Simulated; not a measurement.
A series of runs on a (101) slab of ZrOs (cut from a parent of space group no. 221; 10 atoms in the cell)

```
OsZr
1.0
    3.23029     0.00000     0.00000
    0.00000     4.56832     0.00000
    0.00000     0.00000    25.26730
Zr Os
5 5
Direct
  0.50000   0.25000   0.31661
  0.50000   0.75000   0.40831
  0.50000   0.25000   0.50000
  0.50000   0.75000   0.59169
  0.50000   0.25000   0.68339
  0.00000   0.75000   0.31661
  0.00000   0.25000   0.40831
  0.00000   0.75000   0.50000
  0.00000   0.25000   0.59169
  0.00000   0.75000   0.68339
```

Base run A: LDA (PW92), PAW files made with PBE, self-consistent single point.

Its settings: kpoints.mp_grid.grid = 5 4 1; hamiltonian.xc = lda; hamiltonian.pseudopotentials = {kind: paw} (the program's default PAW files); scf.occupations.method = cold; scf.occupations.width = 0.136 eV; efield.axis = 3; efield.dipole_correction = true.

The starting cell comes from a database of computed structures (which also holds hypothetical and non-ambient phases and stackings), without a prior relaxation at this level. The slab is cut from that crystal, and its faces are unrelaxed. Its lattice was rescaled in the plane by a random factor within 2.5 % of one. Spin polarisation is off. In the base run, forces exceed 1 eV/Å. Without a gap this mesh is coarse (it stands for a supercell whose shortest in-plane vector is 16 Å).

ΔF is the free energy per atom less that of run A. 

Run A gave: largest force (eV/Å) 1.984; TS (meV/atom) 3.1; k-points 9.

Runs:
- B: kpoints.mp_grid.grid, scf.occupations.width = 4 3 1, 0.03 eV
- C: kpoints.mp_grid.grid, scf.occupations.width = 4 3 1, 0.1 eV
- D: kpoints.mp_grid.grid, scf.occupations.width = 4 3 1, 0.3 eV
- E: kpoints.mp_grid.grid, scf.occupations.width = 5 4 1, 0.03 eV
- F: kpoints.mp_grid.grid, scf.occupations.width = 5 4 1, 0.1 eV
- G: kpoints.mp_grid.grid, scf.occupations.width = 5 4 1, 0.3 eV
- H: kpoints.mp_grid.grid, scf.occupations.width = 6 4 1, 0.03 eV
- I: kpoints.mp_grid.grid, scf.occupations.width = 6 4 1, 0.1 eV
- J: kpoints.mp_grid.grid, scf.occupations.width = 6 4 1, 0.3 eV

Does a width of 0.3 eV settle the free energy to 1 meV/atom across these three meshes?

No. At that width ΔF is -3.5, 1.28 and -4.4 meV/atom on the 4 3 1, 5 4 1 and 6 4 1 meshes (runs D, G and J), and the largest force is 1.972, 2.043 and 1.894 eV/Å. The free energy is therefore not converged with the mesh, and a small shift with width on one mesh (as on 6 4 1) doesn't show that it is.

```tsv
run	ΔF (meV/atom)	largest force (eV/Å)	TS (meV/atom)	k-points
A	0.00	1.984	3.1	9
B	-0.27	1.895	0.1	6
C	-1.28	1.887	2.0	6
D	-3.5	1.972	-5.4	6
E	2.6	1.960	0.5	9
F	0.96	1.965	2.9	9
G	1.28	2.043	-1.8	9
H	-3.9	1.929	0.3	12
I	-4.8	1.867	0.9	12
J	-4.4	1.894	-0.6	12
```

Keys are those of the program.
